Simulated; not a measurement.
```yaml
crystal:
  lattice:
    - [5.32019, 0.00000, 0.00000]
    - [2.66010, 4.60742, 0.00000]
    - [2.66010, -1.53581, 4.27988]
  atoms:
    - { symbol: K, position: [0.49856, 0.25072, 0.75217] }
    - { symbol: K, position: [0.50144, 0.74928, 0.24783] }
    - { symbol: S, position: [0.00000, 0.00000, 0.00000] }
```

No spin polarisation.

Calculations: plane-wave PAW DFT at the PBE level (unnamed code 420 eV), without spin-orbit coupling. Γ-centred 8×8×8 mesh, Fermi–Dirac width 0.05 eV.

**Question.** Predict the band gap, gap character and in-plane stress.

**Answer.** The band gap comes out as 2.29 eV, the gap character is indirect, F → Γ and the mean in-plane stress (compression positive) comes out as -0.3 GPa.

The cells carry an imposed strain or load. Stability against distortions was not tested. The cell was made from K₂S in the anti-fluorite structure (space group Fm-3m, No. 225) by this change: biaxial strain +0.83 %, plane normal [111], relaxed out of plane.
